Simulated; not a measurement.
# PbTe (rock salt, reached by relaxing the Pnma start mp-1079574): properties by level of theory

| level (code) | bulk modulus (GPa) | cohesive energy (eV/atom) |
|---|---|---|
| LDA | 48.9 | 3.89 |
| PBE | 38.6 | 3.09 |
| PBEsol | 44.9 | 3.45 |

Caveats: the bulk modulus is −V dP/dV from two relaxed cells at ±2 % in volume (LDA, PBE, PBEsol); the relaxation could not lower the start's symmetry, so the cell can be a saddle point above a distorted one (LDA, PBE, PBEsol). The program's density-functional and Hartree–Fock values are scalar-relativistic unless marked +SOC, with PAW data made under PBE.

Unless a cell is named, each level is at its own relaxed cell (LDA 32.47, PBE 35.45, PBEsol 33.44 Å³/atom). The Pnma start relaxed to rock salt (Fm-3m) under PBE, and to rock salt but for a very slight distortion under LDA and PBEsol, so the values are those of the rock-salt phase and not of a separate Pnma one.

Static lattice: no zero-point or thermal effects.

A start named mp-… is a Materials Project structure, which can be a computed phase never made.

The program is a first-principles code.
